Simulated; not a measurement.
A junction of MgSe and ZnSe (zinc blende or diamond type) with the (001) plane, the lattice of Ge, plain interfaces has a valence offset of +0.76 eV and a conduction offset of -0.55 eV (ZnSe less MgSe; cell of 6/6 layers).

Plane-wave PAW runs of the program at 420 eV without spin–orbit coupling: superlattices relaxed at PBE give the line-up of the potential, and HSE06 the edges of the strained bulks, on coarser meshes and at the points of PBE's edges. Conduction edges are the lowest valleys, and lattices are PBE's, which mostly lie over measured ones. Materials are held in the type named, stable or not, and perovskites are cubic and untilted by symmetry.

The pair is picked from cases where an offset moves by 0.05 eV or more; larger jumps than 0.2 eV per 1 % of strain, or 0.6 eV, are left out as doubtful line-ups.

How do they change on going to the (110) plane (cell of 7/7 layers)?

The valence offset moves by -0.20 eV to +0.56 eV, and the conduction offset moves by -0.09 eV to -0.64 eV.
